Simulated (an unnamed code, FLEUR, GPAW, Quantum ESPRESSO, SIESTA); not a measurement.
# One structure in several programs: CaSi2Ni2 (I4/mmm, 5 atoms in the cell)

Self-consistent single point.

```yaml
crystal:
  lattice:
    - [-1.98138, 1.98138, 4.82047]
    - [1.98138, -1.98138, 4.82047]
    - [1.98138, 1.98138, -4.82047]
  atoms:
    - { symbol: Ca, position: [0.00000, 0.00000, 0.00000] }
    - { symbol: Si, position: [0.63068, 0.63068, 0.00000] }
    - { symbol: Si, position: [0.36932, 0.36932, 0.00000] }
    - { symbol: Ni, position: [0.75000, 0.25000, 0.50000] }
    - { symbol: Ni, position: [0.25000, 0.75000, 0.50000] }
```

Shared settings, as the unnamed code writes them: kpoints.mp_grid.grid = 5 5 5; scf.occupations.method = gaussian; scf.occupations.width = 0.01 Ry. Potentials and cutoffs stand in the table.

```csv
code,model,pressure (GPa),largest force (eV/Å),cutoff
unnamed code,"PBEsol, PAW files made with PBE",-1.86,0.027,default
FLEUR,"PBEsol, all-electron FLAPW (FLEUR), scalar-relativistic valence",–,0.053,Kmax 4.1 1/bohr
GPAW,"PBEsol, GPAW PAW datasets PBEsol (made by gpaw-setup)",-0.84,0.104,800 eV
Quantum ESPRESSO,"PBEsol, PSlibrary PAW (PBE) pseudopotentials",-2.17,0.055,50 Ry
SIESTA,"GGA PBEsol, numerical atomic orbitals DZP, PseudoDojo PBEsol standard norm-conserving potentials (rewritten from UPF to PSML)",2.91,0.341,grid 350 Ry
```

A dash marks a value that a program does not give, or that is left out as unsure.

On the unnamed code's run: spin polarisation is off.

The spread over the programs that give each value: pressure within 5.08 GPa; largest force within 0.314 eV/Å.

SIESTA uses small atom-centred bases, whose incompleteness enters pressures, forces and empty levels differently from a plane-wave cutoff. FLEUR treats all electrons, but the usual bases taken here (sphere radii, linearisation, local orbitals, empty states) were not tested for convergence, so the values are no reference for the others. The unnamed code's pressure is given at a fixed set of plane waves, as the other plane-wave codes print theirs. In the pressure, GPAW (by 1.02) and SIESTA (by 4.76) lie more than 1 GPa from the median of the plane-wave programs. In the force vectors, only SIESTA (by 0.396) lies more than 0.08 eV/Å from the median of the plane-wave programs.

On the base mesh (9 9 9) the same programs gave: the unnamed code pressure -1.94 GPa; Quantum ESPRESSO pressure -2.26 GPa; GPAW pressure -0.93 GPa; SIESTA pressure 2.93 GPa. The forces depend more on the mesh: on 9 9 9 the largest is 0.002 eV/Å in the unnamed code, 0.026 eV/Å in Quantum ESPRESSO and 0.077 eV/Å in GPAW, so most of the unnamed code's force in the table comes from the coarse mesh.

The starting cell comes from a database of computed structures (which also holds hypothetical and non-ambient phases and stackings), without a prior relaxation at this level. Its lattice was rescaled by a random factor within 2.5 % of one.

Keys are those of the unnamed code.
